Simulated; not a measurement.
Start from AlP in the zinc blende structure (space group F-43m, No. 216; a = 5.4786 Å). Axes: x, y, z lie along the cube axes.

Computed with DFT with r2SCAN, PAW potentials and a 500 eV plane-wave cutoff, no spin-orbit coupling.

Perturbation: the cell is stretched by 5.44 % along y with no lateral relaxation, atoms relaxed at fixed cell.

**Question.** Predict the stress tensor and what it implies for the stiffness.

**Answer.** Stress of the strained cell less that of the base (GPa, compression positive):
```
  -2.98    0.00    0.00
   0.00   -7.17    0.00
   0.00    0.00   -2.98
```

Then −Δσ_ii/ε with ε = 0.0544 gives secant stiffness values (nonlinear terms included at this strain): C22 ≈ 132 GPa, C12 ≈ 55 GPa and C23 ≈ 55 GPa.

As a check, the harmonic strain energy −½ V₀ Δσ:ε is 25 meV/atom; the computed energy rise is 25 meV/atom.

Stability against distortions was not tested.
